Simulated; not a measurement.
## ZnSe under load (space group Imm2): band-edge transport data

Consider the following.

```
CELL_PARAMETERS angstrom
     -0.04086     2.77661     2.86368
      2.77661    -0.04086     2.86368
      2.73575     2.73575     0.00000
ATOMIC_POSITIONS crystal
  Zn 0.99736 0.99736 0.00264
  Se 0.25264 0.25264 0.24736
```

Computed with r2SCAN with spin-orbit coupling, rigid bands (plane waves, PAW). Condition of this run: uniaxial stress along [110] of 2.4 GPa (compression positive) (the target of the relaxation). Cell: cell and atoms relaxed with PBEsol, then loaded as said.

```json
{
  "band_gap": "1.76 eV",
  "electron conductivity mass (300 K, dilute)": "0.137 mₑ",
  "hole conductivity mass (300 K, dilute)": "0.36 (x), 0.36 (y), 0.68 (z) mₑ",
  "effective density of states N_c (300 K)": "1.3e18 cm⁻³",
  "effective density of states N_v (300 K)": "9.5e18 cm⁻³",
  "density_of_states_mass_electrons": "0.136 mₑ",
  "density_of_states_mass_holes": "0.52 mₑ",
  "Seebeck coefficient, n-type 1e19 cm⁻³, 300 K": "-84 μV/K",
  "Seebeck coefficient, p-type 1e19 cm⁻³, 300 K": "235 μV/K",
  "best p-type power factor at 300 K for τ = 10 fs (best axis; densities from 1e16 to 1e21 cm⁻³ tried, whether or not they can be reached)": "7.4 μW/(cm·K²) at 3e20 cm⁻³"
}
```

Rigid bands; masses and Seebeck coefficients take one relaxation time τ for all states and one kind of carrier; polarons and phonon drag are left out. The hole masses are given along the cubic axes x, y and z, from the diagonal of the conductivity tensor. That tensor also has a large xy part for holes: they are much lighter along the load axis [110] than along [1-10], though x and y look alike. Geometry: cell and atoms relaxed with PBEsol.

ZnSe under load (space group Imm2) is the ordinary zinc-blende form (space group No. 216 without load), whose symmetry the uniaxial stress lowers; it is not a separate phase.
